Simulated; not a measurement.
# What isotropic strain +2.40 % does to KTaO3

Take KTaO$_{3}$ in the cubic perovskite structure (space group Pm-3m, No. 221; a = 4.024 Å) as the base.

Modification: every lattice vector is stretched by 2.40 %; the atoms stay on their ideal cubic sites, where symmetry makes the forces vanish, so a polar off-centre shift of Ta could not appear.

All numbers come from an electronic-structure code, PBE, PAW, cutoff 420 eV, scalar-relativistic without spin-orbit coupling. Γ-centred 8×8×8 mesh, Fermi–Dirac width 0.05 eV.

```json
[
 {"quantity": "volume per atom", "base": "13.04 Å³", "changed": "14.00 Å³", "shift": "+0.96 Å³"},
 {"quantity": "space group", "base": "Pm-3m (No. 221)", "changed": "Pm-3m (No. 221)", "shift": "–"},
 {"quantity": "shortest interatomic distance", "base": "2.012 Å", "changed": "2.060 Å", "shift": "+0.048 Å"},
 {"quantity": "energy relative to the base (free energy F)", "base": "0 meV/atom", "changed": "+37 meV/atom", "shift": "+37 meV/atom"},
 {"quantity": "pressure", "base": "0.01 GPa", "changed": "-11.41 GPa", "shift": "-11.42 GPa"},
 {"quantity": "band gap", "base": "2.16 eV", "changed": "1.99 eV", "shift": "-0.17 eV"},
 {"quantity": "gap character", "base": "indirect, R → Γ", "changed": "indirect, R → Γ", "shift": "–"},
 {"quantity": "smallest direct gap", "base": "2.78 eV", "changed": "2.63 eV", "shift": "-0.157 eV"},
 {"quantity": "mean gap deformation potential ΔEg/Δln V", "base": "–", "changed": "-2.4 eV", "shift": "–"},
 {"quantity": "width of the top valence band", "base": "1.07 eV", "changed": "1.01 eV", "shift": "-0.055 eV"}
]
```

Spin-orbit coupling, missing from the scalar runs, can matter with Ta. The unchanged space group follows from the symmetric start and doesn't show that the stretched crystal stays cubic; dynamical stability was not tested.
